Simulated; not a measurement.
The parent structure is WS2 in the 2H-MoS2 type structure (space group P6_3/mmc, No. 194; a = 3.1703 Å, c = 12.4930 Å; layered, stacked along the Cartesian z axis).

Method: r2SCAN+rVV10 (plane waves to 500 eV, PAW, no spin-orbit coupling), earlier PAW set.

One change was made to it. Results:

```json
[
 {"quantity": "band gap", "base": "1.13 eV", "after": "zero"},
 {"quantity": "density", "base": "7.57 g/cm³", "after": "4.66 g/cm³"}
]
```

Task: Name the change that was made.
(A) W → I
(B) S → C
(C) S → P

Result: A, W → I. For comparison, the density in the other runs: S → C gives 8.16 g/cm³; S → P gives 8.07 g/cm³.

Spin-orbit coupling, missing from the scalar runs, can matter with W. Stability against distortions was not tested. As relaxed here, S2I, WC2 and WP2 are hypothetical phases, not in the database extracts checked. The final runs are not spin-polarised. S2I kept the space group but not the parent's bonding: each S ends with three S neighbours at 2.52 Å, and the nearest I–S distance is 3.14 Å, so its density is that of a rearranged structure. WC2 also changed shape markedly on relaxing and may have left the parent's structure type. WP2 has a high density of states at the Fermi level and may be magnetic at this level.

The program is a quantum-chemistry and plane-wave code.
